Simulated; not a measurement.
Start from CsSnI₃ in the cubic perovskite structure (space group Pm-3m, No. 221; a = 6.271 Å).

(Cell as relaxed with PBE.)

Levels (PAW, earlier PAW set): PBE (420 eV, no spin-orbit coupling); r2SCAN (500 eV, no SOC).

Each level relaxes its own structure.

| base | PBE | r2SCAN |
|---|---|---|
| volume per atom | 49.33 Å³ | 48.25 Å³ |
| lattice parameter a | 11.851 bohr | 11.764 bohr |
| band gap | 0.45 eV | 0.46 eV |

Perturbation: a hydrostatic pressure of 7.5 GPa.

| quantity | PBE | r2SCAN |
|---|---|---|
| lattice parameter a | 10.875 bohr | (withheld) |
| band gap | zero | (withheld) |

What does r2SCAN give?


- lattice parameter a, r2SCAN: 10.844 bohr
- band gap, r2SCAN: zero

PBE's lattice parameter a lies 0.0302 bohr above r2SCAN's (0.3 %); the two agree on the band gap. Neither level is exact; r2SCAN is the comparison here, not a measurement.

A case with no gap was solved on a k-mesh chosen for an insulator, which is coarse for it. Spin-orbit coupling, missing from the scalar runs, can matter with I. Load acts through the strain it causes; cell and atoms are relaxed under it. Whether these cells are dynamically stable was not tested. No other phases were tried under pressure. All final runs are without spin polarisation. Many cubic perovskites are stable only at high temperature; tilts and polar distortions were not tested. A zero or small gap of CsSnI3 under pressure 7.5 GPa can be the functional's error rather than a property of the material.
